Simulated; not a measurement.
# FeAs2, pressure series

Consider FeAs2 (space group Pnnm, No. 58; a = 5.2436 Å, b = 5.9061 Å, c = 2.8408 Å; non-magnetic).

Cell and atoms are relaxed at each pressure.

Level of theory: PBEsol (PAW; 420 eV plane waves; spin-orbit coupling left out).

| pressure (GPa) | volume per atom (Å³/atom) |
|---|---|
| -2 | 14.856 |
| -1 | 14.757 |
| 0 | 14.663 |
| 0.3 | 14.635 |
| 0.7 | ? |
| 3 | 14.397 |
| 5 | 14.234 |
| 7.5 | 14.044 |
| 10 | 13.866 |

Problem. Fit the third-order Birch–Murnaghan form P(V) = (3B₀/2)[(V₀/V)^(7/3) − (V₀/V)^(5/3)]·[1 + (3/4)(B₀′ − 4)((V₀/V)^(2/3) − 1)] (squares taken in P) to the rows shown and predict the withheld row.

Solution. Least squares on the printed values gives V₀ = 14.663 Å³/atom, B₀ = 157 GPa, B₀′ = 4.6; this predicts 14.598 Å³/atom, and the run gives 14.598 Å³/atom, in agreement.

Load acts through the strain it causes; cell and atoms are relaxed under it. Stability against distortions was not tested. Competing high-pressure phases were not computed. Starting moments died away, wholly or in part, for the base; another magnetic solution may exist. All final runs are without spin polarisation.
